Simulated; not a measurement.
Model: Si(100) 2x1 dimer surface, one row of 4 dimers, 5 layers, bottom layer H-capped and fixed, every top atom capped by H; cell 7.7 x 15.3 Å; two neighbouring H replaced by OH; about 7 Å thick over its heavy atoms, 24 atoms held; the lower dihydride is canted and the layers over it are shifted sideways by a few tenths of an Å, alike in all states. Computed with PBE-D3(BJ) (plane waves to 420 eV, PAW). k mesh 2 x 1 x 1. The slab states were run without spin polarisation. No spin-orbit coupling. No Hubbard U. Results hold for this slab, coverage and mesh. All energies are electronic energies at 0 K, without vibrations. Relaxed states are local minima reached from one prepared geometry each.

One TaCl5 a cell is brought to Si(100)-2x1:H with two OH. Relaxed result near the molecule:

```
atom    x (Å)   y (Å)   z (Å)
------  -----  ------  ------
H(30)   8.802   4.438   9.023
H(31)   4.595   4.420   9.027
H(60)   8.798  12.128   9.016
H(61)   4.606  12.138   9.029
O(62)   4.154   8.319   9.214
H(63)   3.184   8.414   9.521
O(64)   9.289   8.384   9.199
H(65)   8.517   8.842   9.604
Ta(a0)  5.545   8.065  10.823
Cl(a1)  4.226   6.302  11.549
Cl(a2)  6.675   9.919   9.755
Cl(a3)  7.168   7.864  12.422
Cl(a4)  6.616   6.643   9.269
Cl(a5)  4.197   9.607  11.927
```

### Question
What is the adsorption energy against the free TaCl5 and the slab before, and how much of it is dispersion?

### Answer
-1.43 eV (negative: bound); the D3 term gives -0.91 eV of it. Bonds to the surface: O(62)-Ta(a0) 2.14 Å.

Here TaCl5 is the monomer.
